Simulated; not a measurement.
Al (fcc), Σ5 (001) twist. One Fe atom replaces one Al atom in a bicrystal of 47 atoms (one solute to 41 Å² of one boundary, a high coverage); atoms relaxed, cell held. Energies count from the site farthest from both boundaries, which lies only 5.0 Å away; negative means that the solute is drawn to the site. The cell is neutral. k-points: Γ-centred 5×5×2 mesh; occupations: Fermi-Dirac, 0.10 eV; spin-polarised, moments started parallel. Spin-orbit coupling is left out.

Sites tried, by distance from the nearest boundary plane (Å): 0.67, 1.04, 1.05, 1.12.

Does Fe segregate by PBE, and with what energy at each site?

0.67 Å: 0.88 eV; 1.04 Å: 0.40 eV; 1.05 Å: 0.47 eV; 1.12 Å: 0.40 eV. No site tried binds it by more than 0.05 eV.
